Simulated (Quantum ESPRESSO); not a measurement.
**How a calculation on Sb2Te3 (R-3m, 5 atoms in the cell) responds to its settings**

```xyz
5
Lattice="2.1455 1.2387 10.5607 -2.1455 1.2387 10.5607 0.0000 -2.4774 10.5607" Properties=species:S:1:pos:R:3 pbc="T T T"
Sb     0.0000     0.0000    19.1423
Sb     0.0000     0.0000    12.5398
Te     0.0000     0.0000    24.7926
Te     0.0000     0.0000     6.8895
Te     0.0000     0.0000     0.0000
```

Base run A: PBE, GBRV 1.5 ultrasoft (PBE) pseudopotentials (Quantum ESPRESSO), self-consistent single point.

Its settings: ecutwfc = 40 Ry; ecutrho = 200 Ry; occupations = smearing; smearing = fermi-dirac; degauss = 0.0099958 Ry; potentials = {Sb: sb_pbe_v1.4.uspp.F.UPF, Te: te_pbe_v1.uspp.F.UPF}; K_POINTS = automatic 5 5 5 1 1 1; conv_thr = 1e-10 Ry; mixing_beta = 0.7.

The starting cell comes from a database of computed structures (which also holds hypothetical and non-ambient phases and stackings), without a prior relaxation at this level. Its lattice was rescaled by a random factor within 2.5 % of one. The run gives no clean gap (levels at the Fermi energy touch, overlap or are partly filled at this smearing), which alone does not show that the compound is a metal.

A dash stands where there is no value to compare (another energy zero or no entropy term, no result, no spin, no clean gap, or a mesh too coarse for one). 

Run A gave: pressure (GPa) 1.10; largest force (eV/Å) 0.190.

Runs:
- B: vdw_corr: default → grimme-d2 [PBE-D2]
- C: vdw_corr: default → grimme-d3; dftd3_version: default → 3; dftd3_threebody: default → false [PBE-D3(0)]
- D: pseudopotentials: {Sb: sb_pbe_v1.4.uspp.F.UPF, Te: te_pbe_v1.uspp.F.UPF} → {Sb: sb_pbesol_v1.4.uspp.F.UPF, Te: te_pbesol_v1.uspp.F.UPF}; vdw_corr: default → grimme-d3; dftd3_version: default → 3; dftd3_threebody: default → false [PBEsol-D3(0)]
- E: vdw_corr: default → grimme-d3; dftd3_version: default → 4; dftd3_threebody: default → false [PBE-D3(BJ)]
- F: vdw_corr: default → grimme-d3; dftd3_version: default → 4; dftd3_threebody: default → true [PBE-D3(BJ) with three-body term]

Task: What does run F change against A?

Result: The pressure goes from 1.10 to -0.87 GPa and the largest force goes from 0.190 to 0.178 eV/Å.

Task: What does run E change against A?

Result: The pressure goes from 1.10 to -1.04 GPa and the largest force goes from 0.190 to 0.179 eV/Å.

Task: What does run B change against A?

Result: The pressure goes from 1.10 to -1.21 GPa and the largest force hardly changes (0.190 to 0.185 eV/Å).

| run | pressure (GPa) | largest force (eV/Å) | dispersion energy (eV/atom) |
|---|---|---|---|
| A | 1.10 | 0.190 | – |
| B | -1.21 | 0.185 | -0.347 |
| C | 0.12 | 0.153 | -0.263 |
| D | -2.07 | 0.095 | -0.214 |
| E | -1.04 | 0.179 | -0.431 |
| F | -0.87 | 0.178 | -0.412 |
